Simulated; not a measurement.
```yaml
crystal:
  lattice:
    - [8.22251, 0.00000, 0.00000]
    - [0.00000, 6.95173, 0.00000]
    - [0.00000, 0.00000, 5.50982]
  atoms:
    - { symbol: La, position: [0.00914, 0.32658, 0.96795] }
    - { symbol: Y, position: [0.49140, 0.33508, 0.97282] }
    - { symbol: Y, position: [0.25860, 0.83508, 0.97282] }
    - { symbol: La, position: [0.74086, 0.82658, 0.96795] }
    - { symbol: Y, position: [0.25860, 0.16492, 0.47282] }
    - { symbol: La, position: [0.74086, 0.17342, 0.46795] }
    - { symbol: Y, position: [0.49140, 0.66492, 0.47282] }
    - { symbol: La, position: [0.00914, 0.67342, 0.46795] }
    - { symbol: N, position: [0.01297, 0.32259, 0.42046] }
    - { symbol: N, position: [0.48727, 0.34165, 0.39078] }
    - { symbol: N, position: [0.26273, 0.84165, 0.39078] }
    - { symbol: N, position: [0.73703, 0.82259, 0.42046] }
    - { symbol: N, position: [0.26273, 0.15835, 0.89078] }
    - { symbol: N, position: [0.73703, 0.17741, 0.92046] }
    - { symbol: N, position: [0.48727, 0.65835, 0.89078] }
    - { symbol: N, position: [0.01297, 0.67741, 0.92046] }
```

Calculation: PBE (plane waves to 420 eV, PAW). No spin–orbit coupling; PBE gaps are too small against experiment. Its k-point mesh 3×4×4, Fermi–Dirac width 0.01 eV.

Give the composition and order of this alloy cell, and its volume, bond lengths and gap.

A hypothetical 16-atom cell of (Y,La)N started in the wurtzite structure (YN and LaN themselves are rocksalt), site fractions Y 0.500, La 0.500, short-range order 0.00 among the nearest mixed sites of the first mixed sublattice (0 is random, a negative value favours unlike neighbours), space group Pca2_1 at the end, an ordered arrangement that its symmetry holds.
- volume per atom: 19.68 Å³
- La–N bonds (within 1.22 times the sum of covalent radii): 2.574 Å on average, from 2.428 to 3.017 (20)
- N–Y bonds (within 1.22 times the sum of covalent radii): 2.301 Å on average, from 2.291 to 2.316 (16)
- PBE gap over the mesh and listed points off it: 1.59 eV
